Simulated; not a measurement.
MoPt₂ (Immm, No. 71), treated with PBE (plane waves, PAW).

Run with plane-wave cutoff 500 eV, no spin polarisation, scalar-relativistic PAW data made under PBE.

Computed at the level's own relaxed cell.

Question: What does this level give for the volume per atom?

Answer: 
volume per atom: 15.40 Å³/atom

Note: the relaxation could not lower the start's symmetry, so the cell can be a saddle point above a distorted one.

Spin–orbit coupling is not included.

Static lattice: no zero-point or thermal effects.
